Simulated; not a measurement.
Take a 9-atom supercell of PbI$_{2}$ in the CdI2 type structure (space group P-3m1, No. 164; layered) at its relaxed geometry as the base.

```yaml
crystal:
  lattice:
    - [6.65949, -3.84486, 0.00000]
    - [0.00000, 7.68971, 0.00000]
    - [-2.21983, -3.84486, 6.74199]
  atoms:
    - { symbol: Pb, position: [0.00000, 0.00000, 0.00000] }
    - { symbol: Pb, position: [0.66667, 0.33333, 0.00000] }
    - { symbol: Pb, position: [0.33333, 0.66667, 0.00000] }
    - { symbol: I, position: [0.09341, 0.52016, 0.28024] }
    - { symbol: I, position: [0.76008, 0.85349, 0.28024] }
    - { symbol: I, position: [0.42675, 0.18683, 0.28024] }
    - { symbol: I, position: [0.57325, 0.81317, 0.71976] }
    - { symbol: I, position: [0.23992, 0.14651, 0.71976] }
    - { symbol: I, position: [0.90659, 0.47984, 0.71976] }
```

Calculations: PBEsol-D3(BJ), PAW, 420 eV (spin-orbit coupling left out), earlier PAW set.

Base values:

The pressure comes out as 0.0 GPa.

The change: a neutral Li interstitial (started 2.96 Å from the nearest host atom), atoms relaxed at fixed cell, starting from a slightly rattled geometry.

Question: Predict the new final site of the added atom, pressure and largest displacement of a host atom from its site in the perfect cell.

Answer: The final site of the added atom is 6 I at 2.91 Å (octahedral); the pressure goes from zero to 1.1 GPa; the largest displacement of a host atom from its site in the perfect cell comes out as 0.16 Å.

In so small a cell the defect repeats every few ångströms: this is an ordered compound, not a dilute defect. The mesh was chosen for an insulator and is coarse for the gapless case. Starting moments died away, wholly or in part, for Li interstitial (started 2.96 Å from the nearest host atom); another magnetic solution may exist. The defect cell is spin-polarised and ends with 0.0 μB.
